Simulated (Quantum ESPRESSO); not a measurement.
Quantum ESPRESSO run on Ni₆OF₁₁ (P1, 18 atoms in the cell): self-consistent single point.

Method: PBEsol, PSlibrary PAW (PBE) pseudopotentials (plane waves; Quantum ESPRESSO).

```
CELL_PARAMETERS angstrom
      4.62260     0.00000     0.00000
      0.04121     5.54362     0.00000
      0.04400     0.48082     7.64921
ATOMIC_POSITIONS crystal
  Ni 0.51116 0.49432 0.99664
  Ni 0.49764 0.16786 0.33479
  Ni 0.49926 0.83233 0.66584
  Ni 0.00336 0.66562 0.33129
  Ni 0.99184 0.33453 0.67335
  Ni 0.99436 0.00658 0.99880
  O  0.80490 0.29634 0.89917
  F  0.80396 0.63144 0.56471
  F  0.80367 0.96469 0.23248
  F  0.69663 0.79778 0.89797
  F  0.69475 0.46546 0.23320
  F  0.69710 0.12960 0.56519
  F  0.30378 0.86859 0.43352
  F  0.30440 0.53505 0.76789
  F  0.30343 0.20339 0.10196
  F  0.19877 0.03566 0.76758
  F  0.19261 0.36803 0.43909
  F  0.19835 0.70273 0.09652
```
Moments meant for the start (each program seeds them in its own way; μB, in the order of the atoms Ni Ni Ni Ni Ni Ni O F F F F F F F F F F F): 2.0 2.0 2.0 2.0 2.0 2.0 0.0 0.0 0.0 0.0 0.0 0.0 0.0 0.0 0.0 0.0 0.0 0.0.

Reference input (self-consistent single point, DFT, PBEsol, plane waves, PSlibrary PAW (PBE) pseudopotentials): ecutwfc = 55 Ry; ecutrho = 330 Ry; occupations = smearing; smearing = gauss; degauss = 0.00147 Ry; nspin = 2; input_dft = pbesol; K_POINTS = automatic 3 3 2 0 0 0; conv_thr = 1e-10 Ry; mixing_beta = 0.3. This run's input differs from it in these lines:

```diff
@@ -17,2 +17,3 @@
   degauss = 0.00147,
+  nbnd = 74,
   nspin = 2,
```

Log, with long lists cut:

```
     Self-consistent Calculation

     iteration #  1     ecut=    55.00 Ry     beta= 0.30

     Threshold (ethr) on eigenvalues was too large:
     Diagonalizing with lowered threshold

     total energy              =   -1786.48274523 Ry
     estimated scf accuracy    <       1.11414308 Ry

     total magnetization       =     5.00 Bohr mag/cell
     absolute magnetization    =     5.16 Bohr mag/cell

     iteration #  2     ecut=    55.00 Ry     beta= 0.30

     total energy              =   -1786.49829193 Ry
     estimated scf accuracy    <       0.70305573 Ry

     total magnetization       =     5.00 Bohr mag/cell
   [... lines left out ...]

   [... 95 blocks of this kind left out ...]

     iteration # 99     ecut=    55.00 Ry     beta= 0.30

     total energy              =   -1786.82607466 Ry
     estimated scf accuracy    <       0.00825329 Ry

     total magnetization       =     4.24 Bohr mag/cell
     absolute magnetization    =    10.69 Bohr mag/cell

     iteration #100     ecut=    55.00 Ry     beta= 0.30

     total energy              =   -1786.82641951 Ry
     estimated scf accuracy    <       0.00125225 Ry

     total magnetization       =     4.70 Bohr mag/cell
     absolute magnetization    =    10.65 Bohr mag/cell
     End of self-consistent calculation

     convergence NOT achieved after 100 iterations: stopping

   JOB DONE.
```

The run ended unconverged after 100 iterations. Its 74 bands per spin are too few for the high-spin ferromagnetic state: with 143 electrons they cap the total moment at 5 μB, whereas the reference input, with 86 bands by default, converged at 13 μB. The moments in this log are thus no property of the material.  The full log also holds: “c_bands:  2 eigenvalues not converged”.

The starting cell comes from a database of computed structures (which also holds hypothetical and non-ambient phases and stackings), without a prior relaxation at this level. Its lattice was rescaled by a random factor within 2.5 % of one.

Cost on one core of a shared machine: roughly 60 min.
